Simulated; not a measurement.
# MgO: alloy series

The parent structure is MgO in the rock salt structure (space group Fm-3m, No. 225; a = 4.204 Å).

The other end (x = 1) is SrO in the rock salt structure (space group Fm-3m, No. 225): 17.17 Å³/atom, gap 3.80 eV.

Sr replaces a fraction x of Mg; each row is one arrangement (x, atoms in the cell, starting space group or random), fully relaxed.

The values are results of r2SCAN, PAW, 500 eV (scalar-relativistic without spin-orbit coupling), not measurements.

Candidates:
(a) x(Sr) = 0.75, 8 atoms, I4/mmm
(b) x(Sr) = 0.333, 6 atoms, Immm
(c) x(Sr) = 0.75, 8 atoms, C2/m
(d) x(Sr) = 0.5, 8 atoms, C2/m

Task: Order them by mixing energy, lowest first.

Result: (c) x(Sr) = 0.75, 8 atoms, C2/m (+170 meV/atom), (a) x(Sr) = 0.75, 8 atoms, I4/mmm (+177 meV/atom), (b) x(Sr) = 0.333, 6 atoms, Immm (+0.233 eV/atom), (d) x(Sr) = 0.5, 8 atoms, C2/m (+0.246 eV/atom)

These are small ordered cells, not random alloys; other orderings at the same x differ. Semilocal Kohn–Sham gaps tend to fall short of experiment. Whether these cells are dynamically stable was not tested.
